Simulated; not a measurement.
## CsSnI3, response to strain

Start from CsSnI₃ in the cubic perovskite structure (space group Pm-3m, No. 221).

```
CELL_PARAMETERS angstrom
      6.27131     0.00000     0.00000
      0.00000     6.27131     0.00000
      0.00000     0.00000     6.27131
ATOMIC_POSITIONS crystal
  Cs 0.00000 0.00000 0.00000
  Sn 0.50000 0.50000 0.50000
  I  0.50000 0.00000 0.50000
  I  0.00000 0.50000 0.50000
  I  0.50000 0.50000 0.00000
```

Cartesian axes are those of the cell as printed.

Strains are applied to the cell and any free atomic positions relax; under biaxial strain the out-of-plane vector relaxes too.

The values are results of PBE, no spin-orbit coupling, not measurements.

Notes on the quantities. energy relative to the base: free energy F.

```tsv
biaxial strain, plane normal [111], relaxed out of plane (%)	energy relative to the base (meV/atom)
-2.5	4.4
-2	2.9
-1.5	1.7
-1	?
-0.5	0.2
0	0.0
```

Fit ΔE = Aε² + Bε³ (ε in %) to the rows shown and predict the withheld row.

Least squares on the printed values gives A = 0.824 and B = 0.048 meV/atom (largest residual 0.0 meV/atom); this predicts 0.8 meV/atom, and the run gives 0.8 meV/atom, in agreement.

Whether these cells are dynamically stable was not tested. Many cubic perovskites are stable only at high temperature; tilts and polar distortions were not tested.
